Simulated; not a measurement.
Input for BN 7H (hcccchc) (a stacking that need not occur in nature):

Input:
```yaml
crystal:
  lattice:
    - [2.563050381, 0.0, 0.0]
    - [-1.28152519, 2.21966674, -0.000000018]
    - [0.0, -0.000000117, 14.64905291]
  atoms:
    - { symbol: B, position: [0.0, 0.0, 0.0] }
    - { symbol: N, position: [0.0, 0.0, 0.1071429] }
    - { symbol: B, position: [0.6666667, 1.3333333, 0.1428571] }
    - { symbol: N, position: [0.6666667, 1.3333333, 0.25] }
    - { symbol: B, position: [0.3333333, 0.6666667, 0.2857143] }
    - { symbol: N, position: [0.3333333, 0.6666667, 0.3928571] }
    - { symbol: B, position: [0.0, 0.0, 0.4285714] }
    - { symbol: N, position: [0.0, 0.0, 0.5357143] }
    - { symbol: B, position: [0.6666667, 1.3333333, 0.5714286] }
    - { symbol: N, position: [0.6666667, 1.3333333, 0.6785714] }
    - { symbol: B, position: [0.3333333, 0.6666667, 0.7142857] }
    - { symbol: N, position: [0.3333333, 0.6666667, 0.8214286] }
    - { symbol: B, position: [0.6666667, 1.3333333, 0.8571429] }
    - { symbol: N, position: [0.6666667, 1.3333333, 0.9642857] }
basis:
  ecutwfc: 420
  ecutrho_ratio: 4
  xc_grid: 2
kpoints:
  mp_grid: { grid: [9, 9, 2] }
hamiltonian:
  xc: pbe
  dispersion: none
  pseudopotentials: { kind: paw }
scf:
  n_extra_bands: 9
  occupations: { method: fermi_dirac, width: 0.01 }
output:
  forces: true
  stress: true
  eigenstates:
    kpoints:
      - [0, 0, 0]
      - [0.5, 0, 0]
      - [0.5, 0, 0.5]
    e_range: [-4.0, 6.0]
    localisation: true
relax:
  f_tol: 0.01
  max_steps: 60
  cell: { stress_tol: 0.03 }
```

Computed with PBE (plane waves to 420 eV, PAW). Spin–orbit coupling is left out. Its k-point mesh 9×9×2, Fermi–Dirac width 0.01 eV.

Question: Write the closing report of this run, without the band table and long remarks, to eight decimals at most.

Answer: 
```
SCF converged after 8 iterations
Free energy (F): -3795.873937 eV
Harris-Foulkes:  -3795.873937 eV  (|F-HF|=0.00e0)
Internal energy: -3795.873937 eV  (E = F + TS)
E sigma→0 (E₀):  -3795.873937 eV
Fermi energy:    13.565348 eV
--- Per-component energies (eV) ---
  E_band       = 179.736619
  E_kinetic    = 1295.866849
  E_local      = -1235.060144  (includes V_loc(G=0)·N_el)
  E_nonlocal   = 395.622906
  E_hartree    = 346.278345
  E_xc         = -653.306337
  E_vxc        = -812.539334  (∫ρ·V_xc dr)
  E_paw        = -1444.808152  (= ΣΔE_a)
  E_vpaw       = -156.711060  (= ΣTr[D̂ρ^β])
  E_aug_tail   = 0.000710  (compensation charges beyond the density's cutoff)
  E_ewald      = -2500.468116
  E_smearing   = 0.000000  (= −TS)
  E_closure    = 0.000000  (closes the sum)
  Σ components = -3795.873937   (vs F -3795.873937, Δ=0.00e0)
--- Forces (eV/Å), atoms counted from 1 ---
  atom   1  B      0.00000000    0.00000000    -0.00012370
  atom   2  N     0.00000000     0.00000000     0.00014220
  atom   3  B      0.00000000    0.00000000    -0.00004611
  atom   4  N     0.00000000    0.00000000    -0.00013320
  atom   5  B      0.00000000     0.00000000     0.00022248
  atom   6  N     0.00000000    0.00000000    -0.00028152
  atom   7  B      0.00000000     0.00000000     0.00028986
  atom   8  N      0.00000000    0.00000000    -0.00016546
  atom   9  B     0.00000000     0.00000000     0.00007574
  atom  10  N     0.00000000     0.00000000     0.00006501
  atom  11  B     0.00000000    0.00000000    -0.00019398
  atom  12  N      0.00000000     0.00000000     0.00006633
  atom  13  B      0.00000000    0.00000000    -0.00009349
  atom  14  N      0.00000000     0.00000000     0.00017592
  max |Σ_I F_I| component: 9.44e-8 eV/Å
--- Stress (GPa, compression-positive) ---
       -0.000819      0.000000       0.000000
       0.000000      -0.000819       0.000000
        0.000000       0.000000      -0.000316
  P = ⅓ Tr σ = -0.0007 GPa (-0.007 kbar)
--- Relaxed structure (5 steps of the walk, 5 accepted, 2 SCFs on fresh bases) ---
  F+E_penalty+E_count = -3795.87393742 eV   max|allowed force component| = 2.899e-4 eV/Å   (the final SCF, on the basis selected at the relaxed cell)
  cell:  # Å, volume = 83.3906 Å³
    - [2.56047054, 0.0, 0.0]
    - [-1.28023527, 2.21743253, 0.0]
    - [0.0, 0.0, 14.68746859]
  atoms:
    - { symbol: B, position: [0.0, 0.0, 8.98979934e-6] }
    - { symbol: N, position: [0.0, 0.0, 0.10774504] }
    - { symbol: B, position: [0.66666667, 1.33333333, 0.14352808] }
    - { symbol: N, position: [0.66666667, 1.33333333, 0.25036793] }
    - { symbol: B, position: [0.33333333, 0.66666667, 0.28598567] }
    - { symbol: N, position: [0.33333333, 0.66666667, 0.39289290] }
    - { symbol: B, position: [0.0, 0.0, 0.42849538] }
    - { symbol: N, position: [0.0, 0.0, 0.53541014] }
    - { symbol: B, position: [0.66666667, 1.33333333, 0.57099619] }
    - { symbol: N, position: [0.66666667, 1.33333333, 0.67788612] }
    - { symbol: B, position: [0.33333333, 0.66666667, 0.71377343] }
    - { symbol: N, position: [0.33333333, 0.66666667, 0.82151956] }
    - { symbol: B, position: [0.66666667, 1.33333333, 0.85728709] }
    - { symbol: N, position: [0.66666667, 1.33333333, 0.96410348] }
```

Cost: very roughly 40 core-seconds.
